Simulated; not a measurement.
## The (115) surface of silicon, 2 pairs of surface atoms bonded, F on every dangling bond (bottom of the slab: built like the top, H on every dangling bond, free)

Computed with PBE (plane waves to 420 eV, PAW).

Set-up: 60 atoms, 15.4 Å thick at the start with caps and adatoms; mesh 4x3x1; 0.025 eV smearing; dipole correction on; 8 atoms held, the rest relaxed; no symmetry held; no spin, no spin-orbit, no U. It is one candidate, not shown to be the stable structure of the face.

gap of the slab on its k-mesh: 1.15 eV
highest filled level below the top vacuum level: 6.58 eV
energy released by relaxation: 2.13 eV
cost: very roughly 24 core-minutes
